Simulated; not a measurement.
The parent structure is GaN in the rock salt structure (space group Fm-3m, No. 225; a = 4.219 Å). Axes: x, y, z lie along the cube axes.

The values are results of DFT with PBEsol, PAW potentials and a 420 eV plane-wave cutoff, no SOC, not measurements.

For the base:

```
Quantity                            Value
-----------------------------  ----------
Shortest interatomic distance  3.987 bohr
```

One thing is altered: a free-standing slab of 4 layers (8 atoms, 2 a layer) is cut normal to the z axis, with 15 Å of vacuum and the in-plane cell held at bulk.

Task: What happens to the gap character, shortest interatomic distance and excess energy per area of both faces?

Result: The gap character amounts to indirect, k = (0, 0.455, 0) in the run's primitive reciprocal basis → M; the shortest interatomic distance falls by 0.083 bohr to 3.904 bohr; the excess energy per area of both faces (slab less bulk energy over the cell's area: twice a surface energy) is 2.11 J/m².

The excess energy carries the mismatch between the slab's and the bulk's meshes. No phonon test of stability was made. This is not the structure that GaN has at room temperature and ambient pressure. Labels are those of the standard path for the cell's own space group.
